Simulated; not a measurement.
The starting structures come from a database of crystals and need not be the phases stable at ambient conditions.

 Where the default PAW files enter, the runs use the earlier of the program's two default sets.

Inside the gap of an insulator the Bloch states are evanescent, with a wavenumber k + iκ along the transport direction.

Consider the following.

```
BaWO4
1.0
    5.66673     0.00000     0.00000
    2.83337     6.97105     0.00000
    0.00000     2.30323     5.17754
Ba W O
2 2 8
Direct
  0.25000   0.50000   0.75000
  0.50000   0.00000   0.50000
  0.75000   0.50000   0.25000
  0.00000   0.00000   0.00000
  0.69065   0.15720   0.04689
  0.54591   0.65720   0.94065
  0.15215   0.15720   0.79591
  0.79689   0.65720   0.40215
  0.05935   0.34280   0.20311
  0.20409   0.84280   0.30935
  0.59785   0.34280   0.45409
  0.95311   0.84280   0.84785
```

Space group of this cell: I4_1/a. The cell is taken as given; by r2SCAN its mean pressure is -2.3 GPa.

Transport runs along the normal of the first two printed cell vectors, the (101) plane of the conventional cell.

No gap correction and no spin-orbit coupling; mid-gap values are interpolated between computed energies.

Estimate the band gap and the smallest decay constant κ at mid-gap that r2SCAN run with an electronic-structure code returns for this system.

Gap 5.17 eV on a 6×6×6 mesh; κ = 0.567 1/Å, at (0.000, 0.333) of the in-plane reciprocal vectors. At the zone centre, at the nearest computed energy, the slowest state has κ = 0.61 1/Å.
